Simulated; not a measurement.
Step 2 of the relaxation of Al on the Zr site + 1 H in tetragonal ZrO2, charge 0: positions (Å) and forces (eV/Å). Level of theory: PBE, PAW (plane waves to 420 eV). 2×2×2 shifted k-points, no spin polarisation. The relaxation began from host sites, with small random moves. Other starts of this defect can end lower.

```
97
Lattice="7.2421 7.2421 0.0000 -7.2421 7.2421 0.0000 0.0000 0.0000 10.5658" Properties=species:S:1:pos:R:3:forces:R:3 pbc="T T T"
Al     0.0207    -0.5035    -0.2323    0.0058   -1.6206   -1.7870
Zr    -1.8396     1.8560     2.7284    0.1899   -0.2081   -0.6663
Zr     1.8508     1.8145     2.6738   -0.3946   -0.0453   -0.1308
Zr    -0.0034     3.6886    -0.0620   -0.1694    0.2889   -0.1875
O      0.0070     2.0064     1.1285    0.0931   -0.5862    0.2941
O     -0.0049     1.8153     3.6746    0.2098    0.1220    0.1928
O     -1.8445     3.6395     1.6212   -0.0527    0.3198    0.1564
O     -1.8199     3.6401     4.2768    0.0698   -0.0345   -0.0289
O      1.8411     3.6392     1.6345    0.1274    0.1774   -0.0281
O      1.8087     3.6248     4.2726    0.1644    0.1125    0.0852
O      0.0045     5.4636     1.0390    0.0205   -0.2745   -0.3535
O      0.0082     5.4384     3.6568    0.0138    0.0168    0.0137
Zr    -0.0028    -0.0008     5.2862    0.1022    0.0777   -0.0566
Zr    -1.7780     1.8114     7.9510    0.0819   -0.0701    0.1478
Zr     1.7795     1.8176     7.9745   -0.1451   -0.1514   -0.1375
Zr    -0.0003     3.6314     5.2921    0.1388   -0.0820   -0.1391
O      0.0146     1.8137     6.2926   -0.1380    0.0065    0.5910
O     -0.0253     1.8274     9.0970    0.3953    0.4669   -1.0580
O     -1.8158     3.6268     6.9108    0.1799   -0.0374    0.0211
O     -1.8409     3.6420     9.5419    0.4831    0.2291    0.0229
O      1.8002     3.6102     6.9307   -0.1532    0.3149    0.0778
O      1.8389     3.6614     9.5517   -0.4767    0.0300    0.0213
O      0.0064     5.4423     6.3012   -0.0618   -0.0402   -0.0013
O     -0.0132     5.4805     8.9057    0.2010   -0.2037    0.5955
Zr    -3.6331     3.6397     0.0301    0.1077   -0.1491   -0.0444
Zr    -5.4518     5.4676     2.6307    0.3629    0.2189   -0.1112
Zr    -1.8007     5.4527     2.6304   -0.3604    0.0911    0.1760
Zr    -3.6599     7.2481    -0.0143   -0.0238   -0.0341    0.1739
O     -3.6548     5.4506     1.0353   -0.1182    0.2293   -0.2115
O     -3.6480     5.4534     3.6271    0.3486    0.0167    0.1479
O     -5.5504     7.2983     1.5861    0.3096   -0.3258    0.3341
O     -5.4196     7.2550     4.2752   -0.1490    0.0773   -0.1117
O     -1.8181     7.2573     1.6136   -0.0652   -0.1157    0.1410
O     -1.8186     7.2472     4.2631    0.1884   -0.0814    0.0297
O     -3.6107     9.0666     1.0280   -0.0805   -0.1638   -0.0254
O     -3.6004     9.0580     3.6750    0.0768    0.0173    0.0082
Zr    -3.6238     3.6374     5.3080   -0.2925   -0.2674   -0.2543
Zr    -5.4295     5.4465     7.9160    0.3124   -0.1108   -0.1669
Zr    -1.8114     5.4384     7.9052   -0.4715    0.0254    0.0565
Zr    -3.6150     7.2602     5.2970   -0.0437    0.2972   -0.1892
O     -3.6074     5.4479     6.2870   -0.0516   -0.0638    0.2797
O     -3.6035     5.4376     8.9545   -0.3411   -0.0100   -0.2233
O     -5.4281     7.2490     6.9141   -0.0481    0.0271    0.0866
O     -5.4885     7.1475     9.5324   -1.3195   -0.2491    0.5413
O     -1.8173     7.2563     6.8930    0.0151   -0.0264    0.0882
O     -1.8394     7.2506     9.5752    0.3723    0.0377   -0.2078
O     -3.6691     9.0723     6.3284    0.2434   -0.0853   -0.2260
O     -3.6358     9.0457     8.9419   -0.1813   -0.1473    0.1959
Zr     3.6381     3.6372     0.0287    0.1438   -0.0110   -0.0389
Zr     1.8303     5.4447     2.6340    0.1345    0.0288    0.2610
Zr     5.4685     5.5032     2.5936   -0.2799    0.1283    0.1280
Zr     3.7039     7.2458    -0.0233   -0.0373    0.2585    0.2161
O      3.6701     5.4473     1.0445    0.0590    0.2889   -0.3334
O      3.6592     5.4626     3.6365   -0.2409   -0.0247    0.1302
O      1.8308     7.2567     1.6247   -0.0195   -0.2361   -0.0347
O      1.8175     7.2637     4.2715   -0.0806   -0.1264   -0.0627
O      5.5419     7.3297     1.6049   -0.2383   -0.4680    0.2002
O      5.4285     7.2735     4.2625    0.0040   -0.0314    0.0843
O      3.6427     9.0455     1.0060   -0.1762    0.1168    0.1217
O      3.5957     9.0688     3.6886   -0.0452    0.0081   -0.0246
Zr     3.6229     3.6431     5.2946    0.0423   -0.4647   -0.2188
Zr     1.8120     5.4428     7.9295    0.2240   -0.0935   -0.2930
Zr     5.4046     5.4102     7.8947    0.1224    0.1397    0.1203
Zr     3.6179     7.2574     5.2937   -0.0123    0.2004   -0.1998
O      3.5948     5.4462     6.2972    0.1718   -0.1607    0.2045
O      3.6135     5.4203     8.9378    0.1690    0.0940    0.0314
O      1.8171     7.2422     6.8923   -0.0283    0.0364    0.1062
O      1.8531     7.2537     9.5491   -0.2213   -0.1110   -0.0059
O      5.4390     7.2409     6.9186   -0.0441    0.0176   -0.1265
O      5.5018     7.1568     9.5342    1.3406   -0.4143    0.5823
O      3.6431     9.0570     6.3210   -0.0871    0.0087   -0.1301
O      3.6613     9.0378     8.9329   -0.0850   -0.2210    0.0843
Zr     0.0226     7.2273    -0.0132   -0.2000    0.0074   -0.1004
Zr    -1.7944     9.0734     2.6249   -0.2918   -0.1515    0.2838
Zr     1.7939     9.0577     2.6271    0.2679   -0.0236    0.2876
Zr     0.0114    10.7605    -0.0050   -0.1430    0.1983   -0.2329
O      0.0072     8.9887     1.0520   -0.0133    0.4921   -0.1295
O     -0.0009     9.0529     3.6729    0.0485    0.1248   -0.1531
O     -1.8006    10.8879     1.6277    0.0522   -0.4114    0.0039
O     -1.8150    10.8719     4.2770    0.1331   -0.0266   -0.0856
O      1.7966    10.8774     1.6256    0.0047   -0.3505    0.0013
O      1.8227    10.8925     4.2590   -0.2720   -0.0568    0.1375
O     -0.0137    12.5764     0.9422    0.0298    1.4477   -0.1127
O      0.0073    12.6961     3.6887   -0.1953    0.0285   -0.3795
Zr     0.0014     7.2471     5.2754   -0.0246    0.0840   -0.1211
Zr    -1.8080     9.0500     7.9175   -0.3458   -0.0069    0.0045
Zr     1.8173     9.0405     7.9152    0.4091    0.1351   -0.0047
Zr    -0.0018    10.8748     5.2673    0.1179   -0.0393    0.1018
O      0.0084     9.0580     6.2895    0.0013   -0.0529    0.0891
O      0.0006     9.0179     8.9134   -0.0340    0.0155    0.4217
O     -1.8084    10.8383     6.8812   -0.1307    0.2196    0.0935
O     -1.7997    10.8730     9.5414   -0.3294   -0.3877    0.0532
O      1.8197    10.8465     6.9065    0.0938    0.2406    0.0235
O      1.8043    10.8215     9.5616    0.3548   -0.1288   -0.0868
O     -0.0018    12.6842     6.3256    0.0263   -0.1593   -0.3367
O     -0.0048    12.5416     8.8825    0.1172    0.7928    0.7548
H     -0.0756     1.1575     0.6652   -0.1672    1.0268    0.5527
```

The cell's energy here lies 2.09 eV above the relaxed end, reached after 37 steps.
